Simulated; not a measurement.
# One Na on a slab of composition Al (24 atoms a cell, 11.7 Å from the lowest to the highest atom), a constructed model, named by its composition alone, at the in-plane lattice given, started with Na 3.0 Å from Al-Al-Al #2

The numbers are results of PBE (plane waves to 420 eV, PAW), not measurements.

Set-up: 25 atoms; mesh 6x6x1; 0.1 eV smearing; dipole correction on; 8 atoms held, the rest relaxed; no symmetry held; no spin, no spin-orbit, no U, no dispersion correction.

End structure:

```
CELL_PARAMETERS angstrom
      5.72756     0.00000     0.00000
      2.86378     4.96022     0.00000
      0.00000     0.00000    31.50000
ATOMIC_POSITIONS crystal
  Al 0.16667 0.16667 0.25397
  Al 0.66667 0.16667 0.25397
  Al 0.16667 0.66667 0.25397
  Al 0.66667 0.66667 0.25397
  Al 0.83333 0.33333 0.32820
  Al 0.33333 0.33333 0.32820
  Al 0.83333 0.83333 0.32820
  Al 0.33333 0.83333 0.32820
  Al 0.99966 0.99973 0.40119
  Al 0.49999 0.99990 0.40122
  Al 0.99991 0.49987 0.40110
  Al 0.50001 0.49958 0.40119
  Al 0.16612 0.16689 0.47468
  Al 0.66641 0.16618 0.47506
  Al 0.16613 0.66591 0.47465
  Al 0.66717 0.66601 0.47467
  Al 0.83373 0.33354 0.54818
  Al 0.33168 0.33329 0.54817
  Al 0.83374 0.83141 0.54816
  Al 0.33304 0.83291 0.54730
  Al 0.00347 0.99763 0.62142
  Al 0.49799 0.99753 0.62136
  Al 0.99979 0.49927 0.62437
  Al 0.49787 0.50317 0.62141
  Na 0.66628 0.16605 0.70489
```

```yaml
adsorption energy against an atom of bcc Na: -0.071 eV
work_function_of_the_top_face: 2.20 eV
change_of_the_work_function: -1.88 eV
shift_of_the_top_vacuum_level_against_the_same_slab_when_clean: -1.86 eV
energy_released_by_relaxation: 0.11 eV
height_of_the_binding_atom_over_the_top_host_atoms: 260.6 pm
nearest_host_atoms_of_the_binding_atom: Al at 3.12 Å, Al at 3.12 Å, Al at 3.12 Å
host_atoms_bonded_to_the_adsorbate_at_the_end: 3 Al
largest_move_of_a_host_atom_from_the_start: 0.15 Å
cost: about 13 core-minutes (a rough figure)
```

A negative energy means that adsorption releases energy.
